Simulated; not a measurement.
## Element substitutions in BeTe

The reference is BeTe in the zinc blende structure (space group F-43m, No. 216).

```
BeTe
1.0
    0.00000     2.80220     2.80220
    2.80220     0.00000     2.80220
    2.80220     2.80220     0.00000
Te Be
1 1
Direct
  0.75000   0.75000   0.75000
  0.00000   0.00000   0.00000
```

Each row replaces one element on all its sites; cell and atoms are relaxed.

Levels (PAW): PBEsol (420 eV, scalar-relativistic without spin-orbit coupling); r2SCAN (500 eV, no spin-orbit coupling).

Band gaps by level, all at the geometries relaxed with PBEsol:

```json
[
 {"case": "base", "PBEsol": "1.84 eV", "r2SCAN": "2.31 eV"},
 {"case": "Te → Co", "PBEsol": "zero", "r2SCAN": "zero"},
 {"case": "Te → S", "PBEsol": "2.91 eV", "r2SCAN": "3.55 eV"}
]
```

The magnetic state is the one reached from the starting moments; the real material's order can differ, and small cells can't hold many antiferromagnetic ones. Single points use the geometry relaxed with PBEsol. With Te present, leaving out spin-orbit coupling can change the band edges. No phonon test of stability was made. As relaxed here, BeCo is a hypothetical phase, not in the database extracts checked.
